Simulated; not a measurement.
## Rutile FeF2

Method: PBEsol (PAW).

Numerical settings: plane-wave cutoff 520 eV, 12×12×16 k mesh (along the axes of the cell as run), Fermi–Dirac smearing 0.05 eV, spin-polarised with parallel moments, scalar-relativistic PAW data made under PBE.

Cell: relaxed at this level.

```yaml
volume_per_atom: 11.73 Å³/atom
bulk modulus B0: 104 GPa
equilibrium_lattice_constant_a: 5.003 Å
c axis length: 2.811 Å
pressure derivative B′ of the bulk modulus: 5.3
```

Note: the magnetic order was assumed, not searched for or taken from measurement; the gap of the solid is closed in this run; the relaxation could not lower the start's symmetry, so the cell can be a saddle point above a distorted one; this level leaves the solid without a gap, although one is measured; the bulk modulus comes from volumes at which shape and atoms were relaxed.

Cost on a shared machine: about 80 core-minutes (a rough figure).
